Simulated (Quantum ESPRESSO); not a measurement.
Quantum ESPRESSO run on Cs (Im-3m, 1 atom in the cell): self-consistent single point.

Computed with PBE, PSlibrary PAW (PBE) pseudopotentials (plane waves; Quantum ESPRESSO).

```yaml
crystal:
  lattice:
    - [3.09718, 3.09718, 3.09718]
    - [-3.09718, 3.09718, 3.09718]
    - [-3.09718, -3.09718, 3.09718]
  atoms:
    - { symbol: Cs, position: [0.00000, 0.00000, 0.00000] }
```

Reference input (self-consistent single point, DFT, PBE, plane waves, PSlibrary PAW (PBE) pseudopotentials): ecutwfc = 40 Ry; ecutrho = 280 Ry; occupations = smearing; smearing = cold; degauss = 0.0073499 Ry; potentials = {Cs: Cs.pbe-spn-kjpaw_psl.1.0.0.UPF}; K_POINTS = automatic 8 8 8 0 0 0; conv_thr = 1e-08 Ry. This run's input differs from it in these lines:

```diff
@@ -16,3 +16,3 @@
   smearing = 'cold',
-  degauss = 0.0073499,
+  degauss = 0.0147,
 /
```

The program printed (abridged):

```
     Self-consistent Calculation

     iteration #  1     ecut=    40.00 Ry     beta= 0.70

     Threshold (ethr) on eigenvalues was too large:
     Diagonalizing with lowered threshold

     c_bands:  1 eigenvalues not converged
     c_bands:  1 eigenvalues not converged
     c_bands:  2 eigenvalues not converged
     c_bands:  1 eigenvalues not converged
     c_bands:  1 eigenvalues not converged
   [... 4 lines left out ...]
     c_bands:  1 eigenvalues not converged
     c_bands:  2 eigenvalues not converged
     c_bands:  1 eigenvalues not converged
     c_bands:  5 eigenvalues not converged

   [... lines left out ...]

     iteration #  3     ecut=    40.00 Ry     beta= 0.70
     c_bands:  1 eigenvalues not converged
     c_bands:  1 eigenvalues not converged

     total energy              =    -415.75995495 Ry
     estimated scf accuracy    <       0.00000712 Ry

     iteration #  4     ecut=    40.00 Ry     beta= 0.70

     total energy              =    -415.75995696 Ry
     estimated scf accuracy    <       0.00000013 Ry

     iteration #  5     ecut=    40.00 Ry     beta= 0.70

     total energy              =    -415.75995739 Ry
     estimated scf accuracy    <       0.00000002 Ry

     iteration #  6     ecut=    40.00 Ry     beta= 0.70
     End of self-consistent calculation

     the Fermi energy is     2.1159 ev

!    total energy              =    -415.75995739 Ry
     estimated scf accuracy    <          6.6E-09 Ry
     smearing contrib. (-TS)   =      -0.00053662 Ry
     internal energy E=F+TS    =    -415.75942077 Ry

     convergence has been achieved in   6 iterations

     Forces acting on atoms (cartesian axes, Ry/au):

     atom    1 type  1   force =     0.00000000    0.00000000    0.00000000

     Total force =     0.000000     Total SCF correction =     0.000000

          total   stress  (Ry/bohr**3)                   (kbar)     P=       -0.37
  -0.00000252  -0.00000000   0.00000000           -0.37       -0.00        0.00
  -0.00000000  -0.00000252  -0.00000000           -0.00       -0.37       -0.00
   0.00000000  -0.00000000  -0.00000252            0.00       -0.00       -0.37

   JOB DONE.
```

The run converged in 6 iterations. Against the reference run the free energy falls by 4.0 meV/atom and the pressure hardly changes (-0.03 to -0.04 GPa).

The starting cell comes from a database of computed structures (which also holds hypothetical and non-ambient phases and stackings), without a prior relaxation at this level. Its lattice was rescaled by a random factor within 2.5 % of one.

Cost on one core of a shared machine: roughly 30 s.
